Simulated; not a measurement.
Antifluorite Be2C, treated with r²SCAN (PAW).

Settings: plane-wave cutoff 560 eV, 14×14×14 k mesh, Fermi–Dirac smearing 0.01 eV, scalar-relativistic PAW data made under PBE.

Response to compression and expansion:

| V (Å³/atom) | P (GPa) | direct gap at Γ (eV) | smallest gap on the k mesh (eV) |
|---|---|---|---|
| 6.318 | 14.30 | 4.776 | 1.563 |
| 6.453 | 9.11 | 4.733 | 1.552 |
| 6.587 | 4.37 | 4.691 | 1.542 |
| 6.722 | 0.04 | 4.649 | 1.531 |
| 6.856 | -3.92 | 4.608 | 1.521 |
| 6.991 | -7.54 | 4.567 | 1.510 |
| 7.125 | -10.86 | 4.528 | 1.500 |

The fundamental gap (1.53 eV at the equilibrium volume, with added k points) lies elsewhere than Γ–Γ.

The program is a first-principles code.
